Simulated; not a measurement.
This concerns the energy of one form of SiC4 over another. The value is E(A) − E(B), in meV per atom.

A: SiC4 (Pn-3m), 10 atoms in the cell; this is a structure built by hand that this text hasn't matched to a measured one, k-point mesh 6×6×6 on the run's own vectors.
```
C4Si
1.0
    5.63434     0.00000     0.00000
    0.00000     5.63434     0.00000
    0.00000     0.00000     5.63434
Si C
2 8
Direct
  0.50000   0.50000   0.50000
  0.00000   0.00000   0.00000
  0.68727   0.68727   0.31273
  0.81273   0.81273   0.18727
  0.31273   0.68727   0.68727
  0.18727   0.81273   0.81273
  0.68727   0.31273   0.68727
  0.81273   0.18727   0.81273
  0.31273   0.31273   0.31273
  0.18727   0.18727   0.18727
```

B: SiC4 (Fd-3m), 10 atoms in the cell; this is a structure built by hand that this text hasn't matched to a measured one, k-point mesh 6×6×6 on the run's own vectors.
```yaml
crystal:
  lattice:
    - [0.00000, 5.62788, 5.62788]
    - [5.62788, 0.00000, 5.62788]
    - [5.62788, 5.62788, 0.00000]
  atoms:
    - { symbol: Si, position: [0.50000, 0.50000, 0.50000] }
    - { symbol: Si, position: [0.75000, 0.75000, 0.75000] }
    - { symbol: C, position: [0.59361, 0.59361, 0.59361] }
    - { symbol: C, position: [0.65639, 0.65639, 0.65639] }
    - { symbol: C, position: [0.59361, 0.21917, 0.59361] }
    - { symbol: C, position: [0.65639, 0.03083, 0.65639] }
    - { symbol: C, position: [0.59361, 0.59361, 0.21917] }
    - { symbol: C, position: [0.65639, 0.65639, 0.03083] }
    - { symbol: C, position: [0.21917, 0.59361, 0.59361] }
    - { symbol: C, position: [0.03083, 0.65639, 0.65639] }
```

All numbers come from an electronic-structure code, plane waves with PAW, its PAW set soft_1, cutoff 420 eV, 500 eV for r2SCAN. The structures are at rest with PBE; other levels are single points on them, but for the rows marked own geometry. HSE06 runs on coarser k-point meshes, mended by the PBE difference between the two meshes. Neutral cells; Fermi-Dirac smearing of at most 0.05 eV in the solids, energies taken to zero width. The lattices are those relaxed with PBE, so at other levels the solids can be strained, which adds to the spread. A dispersion term (D3(BJ), or D4 for r2SCAN) was computed beside these levels and is taken off wherever the name lacks it. No zero-point or thermal terms. Cells are local rest points, mostly with their start's symmetry.

Levels: PBE, LDA, PBEsol, r2SCAN, HSE06, r2SCAN (own geometry).

Q: Say for each level which of the two is the more stable.

A: SiC4 (Fd-3m) (B): PBE (8), HSE06 (8); SiC4 (Pn-3m) (A): LDA (-20), r2SCAN (-13), r2SCAN (own geometry) (-14); too close to call: PBEsol (2) (values in meV/atom; within 2 meV/atom of zero counts as too close to call). The levels span 28 meV/atom, from LDA (-20) to PBE (8). They disagree on the sign.
